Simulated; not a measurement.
# How far PBE and r2SCAN part for PbSe, biaxial strain +0.67 %, plane normal [111], relaxed out of plane

Base system: PbSe in the rock salt structure (space group Fm-3m, No. 225; a = 6.2177 Å). Axes: x, y, z lie along the cube axes.

(Cell as relaxed with PBE.)

Levels (PAW, earlier PAW set): PBE (420 eV, no SOC); r2SCAN (500 eV, no SOC).

Each level relaxes its own structure.

```csv
base,PBE,r2SCAN
volume per atom,30.05 Å³,29.47 Å³
lattice parameter a,6.218 Å,6.178 Å
band gap,0.44 eV,0.67 eV
```

Now apply this change: biaxial strain +0.67 %, plane normal [111], relaxed out of plane (Cartesian); in-plane vectors clamped, the third vector and the atoms free.

| quantity | PBE | r2SCAN |
|---|---|---|
| smallest direct gap | 0.45 eV | 0.68 eV |
| pressure (mean of the normal stresses, compression positive) | -0.30 GPa | -0.33 GPa |
| electron mass | 0.16 mₑ along k, 0.12 mₑ across (at L) | 0.20 mₑ along k, 0.14 mₑ across (at L) |
| band gap | 0.38 eV | 0.60 eV |
| out-of-plane strain | -0.70 % | -0.71 % |

PBE's smallest direct gap lies 0.23 eV below r2SCAN's; PBE's band gap lies 0.22 eV below r2SCAN's. Neither level is exact; r2SCAN is the comparison here, not a measurement.

With Pb present, leaving out spin-orbit coupling can change the band edges. Effective masses come from finite differences of ±0.01 Å⁻¹. Along k means along the line from Γ to the band edge. No phonon test of stability was made.
